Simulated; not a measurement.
# zinc-blende BAs: the defect Zn interstitial

These are PBE, PAW (plane waves to 420 eV) values and carry that method's errors. A 2×2×2 supercell of 64 sites was used; the energies come from a 2×2×2 shifted sampling of its zone. Site at the start: void with 4B nearest. Energies of charged states are corrected for periodic images (point charge plus alignment at distant sites). Dielectric constants: PBE linear response of the host. Host gap at this level: 1.20 eV. These values are not converged in cell size to better than tenths of an eV. Levels are measured in PBE's own, too narrow, gap. Spin–orbit coupling is left out. Each state is the lowest found from its start.

The name describes the start; the neighbours show where the added atom ended.

```
charge         moment (μB)  largest move off a lattice site (Å)  neighbours of the added atom at the end (Å)  image correction with alignment (eV)
------  ------------------  -----------------------------------  -------------------------------------------  ------------------------------------
+2      not spin-polarised                                 0.12               B 2.16, B 2.16, B 2.16, B 2.16                                  1.26
+1†                    1.0                                 0.13               B 2.15, B 2.15, B 2.15, B 2.15                                  0.46
0†      not spin-polarised                                 0.13               B 2.13, B 2.13, B 2.13, B 2.13                                  0.00
```

† Not settled in this cell, so no level is given: charge +1: carriers not clearly localised; charge 0: carriers not clearly localised.

No other site or start that was run ended lower by more than 0.1 eV.
